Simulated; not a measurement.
A geometry from early in the relaxation of a constructed model of the (100) surface of rock-salt TaC, a layer of Co, one atom over each Ta (bottom of the slab: a bare face, its two planes held).

Host crystal: rock-salt TaC, a metal or without a clear band gap (PBE).

```xyz
13
Lattice="3.1647 0.0000 0.0000 0.0000 3.1647 0.0000 0.0000 0.0000 30.5000" Properties=species:S:1:pos:R:3 pbc="T T T"
C      0.0000     0.0000     8.1155
Ta     1.5824     1.5824     8.1155
C      1.5824     1.5824    10.3533
Ta     0.0000     0.0000    10.3533
C      0.0000     0.0000    12.6098
Ta     1.5824     1.5824    12.5806
C      1.5824     1.5824    14.8163
Ta     0.0000     0.0000    14.8671
C      0.0000     0.0000    17.1140
Ta     1.5824     1.5824    17.0726
C      1.5824     1.5824    19.3474
Ta     0.0000     0.0000    19.2770
Co     0.0000     0.0000    22.1896
```

Slab: 13 atoms, 14.3 Å thick at the start; k 12x12x1, smearing 0.1 eV, dipole-corrected; one frame; held to the start's symmetry, so lower structures may exist; spin-polarised, no spin-orbit, no U.

Task: Which of the free atoms feel forces over three tenths of the largest with PBE, and what are they? Held atoms (counted from 1): 1, 2, 3, 4.

Result: 

```csv
atom,Fx (eV/Å),Fy,Fz
Co13,0.00,0.00,-0.54
Ta12,0.00,0.00,0.25
Ta10,0.00,0.00,-0.21
```
